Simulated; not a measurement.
Results of r²SCAN-D4 (plane waves, PAW) for rutile FeF2.

Settings: plane-wave cutoff 560 eV, 12×12×16 k mesh (along the axes of the cell as run), Fermi–Dirac smearing 0.05 eV, spin-polarised with parallel moments, scalar-relativistic PAW data made under PBE.

Energies at three volumes about the minimum:

```
V (Å³/atom)  E − E_lowest (meV/atom)
-----------  -----------------------
11.749                          1.72
11.989                          0.00
12.229                          1.64
```

Question: Fit a parabola by hand: where is the minimum, and what is the bulk modulus?

Answer: Slopes: (0.00 − 1.72)/(11.989 − 11.749) = -7.167 and (1.64 − 0.00)/(12.229 − 11.989) = 6.833 meV/Å³. Curvature E″ = 2 × (6.833 − (-7.167))/(12.229 − 11.749) = 58.333 meV/Å⁶. From the middle of the first interval, the slope vanishes at V0 = 11.8690 − (-7.167)/58.333 = 11.992 Å³/atom. B = V0 E″ = 11.992 × 58.333 meV/Å³ × 0.1602 GPa per meV/Å³ = 112 GPa. The full Birch–Murnaghan fit to all volumes gives V0 = 11.987 Å³/atom and B0 = 112 GPa.

Shape and atoms are relaxed at each volume.

Note: the magnetic order was assumed, not searched for or taken from measurement; the relaxation could not lower the start's symmetry, so the cell can be a saddle point above a distorted one; without U or exact exchange, gaps and moments of open d shells tend to come out too small; the bulk modulus comes from volumes at which shape and atoms were relaxed.
